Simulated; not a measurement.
Step 7 of a relaxation of a melt-quenched model of amorphous Si48N64 on monolayer 1H MoS2 (0001). It is a model cell: composition and starting density were chosen by hand.

```
Mo3N16S6Si12
1.0
    9.55396     0.00000     0.00000
    0.00000    11.03196     0.00000
    0.00000     0.00000    19.97683
Mo S Si N
12 24 48 64
Direct
  0.96858   0.15553   0.09998
  0.13535   0.40546   0.09953
  0.96987   0.65550   0.10081
  0.13633   0.90512   0.09906
  0.30280   0.15639   0.09664
  0.46913   0.40520   0.09929
  0.30307   0.65480   0.10020
  0.46773   0.90631   0.09832
  0.63651   0.15637   0.09859
  0.80272   0.40653   0.10066
  0.63524   0.65567   0.10032
  0.80230   0.90527   0.10090
  0.13301   0.07190   0.02069
  0.96791   0.32337   0.02224
  0.13545   0.57281   0.02187
  0.96876   0.82169   0.02235
  0.47162   0.07731   0.01813
  0.30304   0.32467   0.01961
  0.46935   0.57270   0.02129
  0.30199   0.82054   0.02066
  0.80410   0.07121   0.02153
  0.63643   0.32444   0.02105
  0.80315   0.57341   0.02296
  0.63612   0.82240   0.02188
  0.13752   0.07322   0.17674
  0.96893   0.32217   0.17861
  0.13665   0.57092   0.17831
  0.97163   0.82408   0.17806
  0.46754   0.07325   0.17476
  0.30402   0.31890   0.17627
  0.47019   0.57170   0.17771
  0.30282   0.82304   0.17728
  0.80189   0.07325   0.17812
  0.63495   0.32201   0.17818
  0.80239   0.57304   0.17926
  0.63087   0.82336   0.17828
  0.41126   0.30126   0.31376
  0.43616   0.69190   0.77680
  0.13714   0.27568   0.56730
  0.46693   0.13897   0.88571
  0.43067   0.88493   0.66408
  0.65310   0.21239   0.36472
  0.00072   0.46663   0.46266
  0.60598   0.23909   0.79043
  0.19167   0.55382   0.33862
  0.98349   0.62821   0.71798
  0.90219   0.90473   0.72409
  0.93574   0.71142   0.52465
  0.40447   0.15338   0.63582
  0.72873   0.04050   0.81428
  0.12846   0.38750   0.70297
  0.11126   0.10860   0.67935
  0.20969   0.79565   0.34820
  0.98862   0.83940   0.84565
  0.44779   0.56675   0.35937
  0.45556   0.36524   0.44344
  0.14846   0.00892   0.39443
  0.69246   0.45587   0.50965
  0.73642   0.06311   0.51034
  0.28231   0.23560   0.76139
  0.33525   0.13102   0.48837
  0.94333   0.76832   0.36598
  0.66064   0.78447   0.33930
  0.25535   0.86519   0.52732
  0.71022   0.77176   0.82716
  0.45013   0.93137   0.81836
  0.90074   0.59897   0.90020
  0.50079   0.40352   0.69826
  0.52856   0.89409   0.46802
  0.45471   0.01296   0.36529
  0.15613   0.56403   0.58862
  0.26750   0.54321   0.76978
  0.44618   0.63334   0.63754
  0.64422   0.28865   0.58481
  0.42898   0.62450   0.49854
  0.67702   0.06100   0.66006
  0.74640   0.54691   0.63215
  0.88214   0.14319   0.40497
  0.69604   0.82078   0.59972
  0.03969   0.02119   0.53438
  0.14348   0.29276   0.41482
  0.73076   0.61619   0.43176
  0.11541   0.83093   0.63728
  0.72353   0.52005   0.78176
  0.39260   0.78676   0.48766
  0.61829   0.63659   0.36207
  0.50426   0.02212   0.64177
  0.28951   0.95237   0.34805
  0.28118   0.87520   0.61345
  0.94611   0.76471   0.75565
  0.56780   0.52444   0.65109
  0.51886   0.27562   0.64885
  0.65338   0.15583   0.86335
  0.07411   0.15226   0.38906
  0.13168   0.40917   0.61751
  0.14604   0.22553   0.86441
  0.86181   0.72343   0.44378
  0.35159   0.62936   0.70759
  0.31710   0.39044   0.73199
  0.10132   0.44345   0.38841
  0.45798   0.03696   0.45695
  0.80397   0.69207   0.58744
  0.66492   0.91067   0.52532
  0.81893   0.20248   0.33282
  0.82107   0.50399   0.84991
  0.31363   0.20073   0.56404
  0.33673   0.61755   0.83443
  0.55184   0.35078   0.36944
  0.88789   0.97398   0.80151
  0.33332   0.59705   0.57135
  0.42742   0.22071   0.81062
  0.34288   0.46290   0.31142
  0.62682   0.90857   0.82885
  0.56418   0.88823   0.38041
  0.56543   0.34460   0.51115
  0.06435   0.32582   0.49325
  0.81598   0.81059   0.31352
  0.28935   0.12512   0.69844
  0.04891   0.58532   0.51847
  0.03696   0.22865   0.88386
  0.84230   0.75276   0.88086
  0.07622   0.67780   0.33103
  0.76906   0.92230   0.66081
  0.05750   0.84775   0.54879
  0.61774   0.66177   0.78878
  0.61298   0.59958   0.49946
  0.31720   0.25774   0.43489
  0.76707   0.41309   0.58504
  0.37073   0.00962   0.87520
  0.71608   0.14465   0.58614
  0.82807   0.55010   0.70746
  0.68865   0.12532   0.73982
  0.08989   0.24363   0.73145
  0.81896   0.47938   0.44912
  0.32606   0.67893   0.34748
  0.05864   0.13728   0.59693
  0.61840   0.39061   0.76426
  0.05670   0.95352   0.68599
  0.20107   0.01170   0.48742
  0.39318   0.51485   0.43971
  0.50901   0.14077   0.32641
  0.70895   0.15484   0.44303
  0.40689   0.84936   0.75028
  0.08400   0.67388   0.64624
  0.90756   0.04444   0.48195
  0.06870   0.87259   0.38973
  0.53566   0.77046   0.63069
  0.09394   0.51532   0.75006
```

All values below come from PBE, scalar-relativistic without spin-orbit coupling (plane waves to 420 eV, PAW). Sampling: the zone centre alone; Fermi-Dirac width 0.05 eV; no spin polarisation.

Task: What forces act on the atoms?

Result: 
| atom | Fx | Fy | Fz |
|---|---|---|---|
| Mo1 | 0.00 | -0.01 | 0.00 |
| Mo2 | 0.04 | 0.01 | -0.04 |
| Mo3 | -0.02 | 0.04 | 0.00 |
| Mo4 | 0.00 | -0.03 | -0.01 |
| Mo5 | 0.01 | -0.03 | -0.01 |
| Mo6 | 0.00 | 0.01 | 0.00 |
| Mo7 | -0.04 | -0.02 | -0.01 |
| Mo8 | 0.04 | 0.00 | 0.00 |
| Mo9 | -0.04 | -0.04 | -0.02 |
| Mo10 | -0.03 | 0.00 | -0.04 |
| Mo11 | -0.02 | 0.06 | 0.18 |
| Mo12 | -0.02 | -0.04 | -0.05 |
| S13 | 0.02 | -0.01 | -0.01 |
| S14 | -0.02 | 0.02 | 0.06 |
| S15 | -0.06 | 0.00 | -0.05 |
| S16 | 0.04 | 0.02 | 0.06 |
| S17 | -0.02 | 0.08 | -0.04 |
| S18 | 0.03 | -0.07 | 0.00 |
| S19 | 0.00 | 0.01 | 0.00 |
| S20 | 0.01 | 0.02 | -0.01 |
| S21 | -0.01 | -0.01 | 0.01 |
| S22 | -0.02 | -0.04 | 0.00 |
| S23 | 0.10 | -0.04 | -0.15 |
| S24 | -0.03 | 0.03 | 0.00 |
| S25 | -0.01 | 0.00 | 0.02 |
| S26 | 0.02 | 0.01 | -0.02 |
| S27 | -0.02 | 0.00 | -0.01 |
| S28 | -0.01 | 0.01 | -0.01 |
| S29 | 0.00 | 0.02 | 0.04 |
| S30 | -0.04 | 0.01 | -0.01 |
| S31 | 0.01 | 0.04 | -0.01 |
| S32 | 0.00 | 0.01 | 0.01 |
| S33 | 0.02 | 0.00 | 0.01 |
| S34 | -0.02 | -0.02 | 0.02 |
| S35 | 0.02 | 0.03 | -0.05 |
| S36 | -0.04 | -0.01 | -0.03 |
| Si37 | 0.08 | 0.19 | -0.23 |
| Si38 | 0.06 | -0.09 | 0.15 |
| Si39 | 0.03 | 0.06 | -0.16 |
| Si40 | 0.10 | -0.12 | 0.10 |
| Si41 | 0.05 | -0.04 | 0.12 |
| Si42 | 0.10 | -0.14 | 0.11 |
| Si43 | -0.01 | 0.00 | 0.00 |
| Si44 | 0.08 | 0.04 | -0.04 |
| Si45 | -0.04 | 0.03 | 0.00 |
| Si46 | 0.14 | 0.15 | 0.07 |
| Si47 | -0.05 | 0.03 | -0.08 |
| Si48 | 0.01 | 0.00 | -0.03 |
| Si49 | 0.10 | 0.06 | -0.03 |
| Si50 | -0.05 | -0.02 | -0.05 |
| Si51 | -0.01 | 0.09 | -0.02 |
| Si52 | 0.04 | -0.02 | -0.03 |
| Si53 | 0.02 | 0.11 | 0.03 |
| Si54 | 0.12 | 0.06 | -0.02 |
| Si55 | 0.06 | 0.09 | -0.05 |
| Si56 | 0.03 | 0.04 | 0.00 |
| Si57 | 0.03 | 0.05 | -0.05 |
| Si58 | 0.02 | -0.08 | -0.05 |
| Si59 | -0.04 | 0.08 | -0.08 |
| Si60 | 0.20 | -0.04 | -0.27 |
| Si61 | 0.06 | 0.06 | -0.07 |
| Si62 | -0.38 | 0.09 | -0.27 |
| Si63 | -0.27 | -0.13 | -0.04 |
| Si64 | 0.09 | 0.01 | -0.04 |
| Si65 | 0.06 | -0.01 | -0.07 |
| Si66 | -0.05 | -0.03 | 0.26 |
| Si67 | 0.22 | 0.29 | 0.30 |
| Si68 | 0.04 | 0.03 | -0.02 |
| Si69 | 0.00 | 0.00 | -0.12 |
| Si70 | 0.09 | 0.18 | -0.20 |
| Si71 | 0.01 | -0.01 | -0.08 |
| Si72 | 0.06 | 0.07 | -0.02 |
| Si73 | -0.02 | 0.01 | 0.03 |
| Si74 | -0.04 | 0.06 | -0.06 |
| Si75 | -0.02 | -0.05 | -0.09 |
| Si76 | 0.04 | 0.06 | 0.04 |
| Si77 | 0.03 | 0.00 | 0.01 |
| Si78 | -0.19 | 0.02 | -0.09 |
| Si79 | -0.06 | -0.01 | -0.02 |
| Si80 | -0.15 | 0.10 | -0.13 |
| Si81 | 0.08 | -0.08 | -0.02 |
| Si82 | -0.14 | -0.06 | -0.09 |
| Si83 | 0.01 | -0.02 | -0.01 |
| Si84 | 0.09 | 0.04 | 0.29 |
| N85 | 0.03 | 0.00 | 0.05 |
| N86 | 0.04 | -0.03 | 0.12 |
| N87 | 0.02 | -0.12 | -0.07 |
| N88 | 0.00 | -0.04 | 0.03 |
| N89 | -0.07 | 0.02 | -0.02 |
| N90 | -0.24 | -0.11 | -0.02 |
| N91 | 0.05 | 0.02 | -0.01 |
| N92 | -0.03 | 0.03 | 0.06 |
| N93 | -0.03 | 0.04 | -0.06 |
| N94 | 0.00 | -0.02 | 0.08 |
| N95 | -0.08 | -0.04 | 0.03 |
| N96 | -1.08 | 0.15 | 0.39 |
| N97 | 0.05 | 0.05 | 0.00 |
| N98 | 0.02 | 0.06 | -0.04 |
| N99 | -0.01 | -0.06 | -0.07 |
| N100 | 0.00 | -0.01 | 0.01 |
| N101 | -0.03 | -0.03 | 0.11 |
| N102 | 0.01 | -0.03 | 0.05 |
| N103 | 0.01 | 0.01 | 0.09 |
| N104 | 0.11 | 0.07 | -0.08 |
| N105 | -0.39 | -0.31 | -0.59 |
| N106 | -0.06 | 0.01 | -0.07 |
| N107 | -0.01 | 0.00 | 0.02 |
| N108 | -0.07 | -0.03 | 0.04 |
| N109 | 0.03 | -0.11 | 0.06 |
| N110 | -0.06 | -0.01 | 0.01 |
| N111 | -0.26 | 0.04 | 0.31 |
| N112 | -0.08 | -0.05 | 0.09 |
| N113 | 0.13 | 0.06 | 0.03 |
| N114 | -0.14 | -0.02 | 0.22 |
| N115 | 0.05 | 0.01 | 0.04 |
| N116 | -0.04 | -0.02 | 0.05 |
| N117 | 0.77 | 0.01 | 0.06 |
| N118 | -0.04 | -0.09 | 0.10 |
| N119 | 0.03 | 0.02 | 0.03 |
| N120 | 0.98 | -0.16 | -0.33 |
| N121 | -0.02 | 0.06 | 0.20 |
| N122 | 0.08 | 0.07 | -0.03 |
| N123 | -0.04 | 0.04 | -0.05 |
| N124 | -0.03 | 0.00 | 0.03 |
| N125 | -0.04 | -0.18 | -0.13 |
| N126 | 0.02 | 0.03 | 0.07 |
| N127 | 0.00 | -0.04 | -0.02 |
| N128 | -0.01 | 0.04 | 0.05 |
| N129 | 0.02 | 0.02 | -0.11 |
| N130 | -0.01 | -0.03 | 0.05 |
| N131 | -0.15 | -0.14 | -0.02 |
| N132 | -0.05 | 0.01 | -0.01 |
| N133 | 0.08 | -0.01 | 0.07 |
| N134 | -0.01 | 0.02 | 0.03 |
| N135 | -0.07 | -0.04 | 0.09 |
| N136 | -0.05 | -0.02 | 0.09 |
| N137 | 0.03 | 0.07 | -0.06 |
| N138 | 0.01 | 0.00 | 0.04 |
| N139 | 0.01 | -0.07 | 0.00 |
| N140 | 0.04 | 0.01 | 0.08 |
| N141 | -0.06 | -0.26 | 0.07 |
| N142 | -0.05 | -0.01 | 0.10 |
| N143 | -0.07 | 0.04 | -0.20 |
| N144 | 0.01 | 0.00 | 0.08 |
| N145 | 0.21 | -0.04 | 0.13 |
| N146 | -0.05 | -0.07 | -0.02 |
| N147 | 0.03 | 0.00 | -0.03 |
| N148 | 0.03 | 0.01 | 0.05 |
(forces in eV/Å)
